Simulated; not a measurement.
A 64-atom cell of Er on the Al site in zinc-blende AlN, charge 0, off equilibrium (a step of a relaxation). The numbers are results of PBE, PAW (plane waves to 420 eV), not measurements. 2×2×2 shifted k-points, spin-polarised from a moment of 3 μB. The relaxation began from host sites, with small random moves. Other starts of this defect can end lower.

```
64
Lattice="8.806 0.000 0.000 0.000 0.000 -8.806 0.000 8.806 0.000" Properties=species:S:1:pos:R:3 pbc="T T T"
Er    -0.033     0.042    -0.028
Al    -0.047     2.212    -2.166
Al     2.253     2.183    -0.025
Al     2.232    -0.021    -2.154
N      1.058     3.343    -1.091
N      1.150     1.119    -3.274
N      3.353     1.071    -1.115
N      3.297     3.296    -3.299
Al    -0.003     4.402     0.008
Al     0.048     6.635    -2.183
Al     2.162     6.621    -0.042
Al     2.211     4.403    -2.203
N      1.077     7.744    -1.141
N      1.104     5.508    -3.309
N      3.300     5.502    -1.109
N      3.303     7.701    -3.294
Al    -0.001    -0.004    -4.395
Al     0.014     2.181    -6.550
Al     2.210     2.205    -4.403
Al     2.261    -0.010    -6.604
N      1.109     3.304    -5.505
N      1.135     1.149    -7.710
N      3.296     1.107    -5.507
N      3.299     3.303    -7.714
Al    -0.008     4.408    -4.403
Al     0.033     6.595    -6.654
Al     2.194     6.601    -4.405
Al     2.205     4.395    -6.603
N      1.085     7.741    -5.549
N      1.085     5.548    -7.668
N      3.302     5.495    -5.505
N      3.296     7.654    -7.675
Al     4.410     0.004    -0.004
Al     4.396     2.200    -2.207
Al     6.613     2.201     0.059
Al     6.627     0.010    -2.256
N      5.497     3.300    -1.107
N      5.510     1.107    -3.305
N      7.750     1.139    -1.110
N      7.700     3.299    -3.296
Al     4.408     4.400    -0.007
Al     4.395     6.607    -2.204
Al     6.644     6.559    -0.001
Al     6.613     4.403    -2.204
N      5.479     7.651    -1.103
N      5.506     5.504    -3.294
N      7.748     5.532    -1.069
N      7.704     7.743    -3.256
Al     4.398     0.007    -4.406
Al     4.394     2.202    -6.607
Al     6.613     2.202    -4.407
Al     6.623    -0.048    -6.635
N      5.507     3.310    -5.501
N      5.473     1.148    -7.684
N      7.684     1.055    -5.472
N      7.755     3.275    -7.686
Al     4.396     4.398    -4.402
Al     4.400     6.610    -6.598
Al     6.604     6.606    -4.394
Al     6.596     4.401    -6.604
N      5.501     7.703    -5.512
N      5.503     5.506    -7.697
N      7.702     5.509    -5.511
N      7.695     7.675    -7.756
```

Task: Which atoms (counted from 1) feel the largest forces, and how much energy is released by the end of this relaxation?

Result: 
```tsv
atom	Fx	Fy	Fz	size (eV/Å)
N39	-6.02	4.09	-4.27	8.44
N13	4.09	-3.67	-2.64	6.10
N64	-3.24	-3.20	3.92	6.01
N22	3.10	2.20	3.12	4.92
Er1	2.02	-0.73	2.53	3.32
```
Relaxation lowers the energy by 3.68 eV.
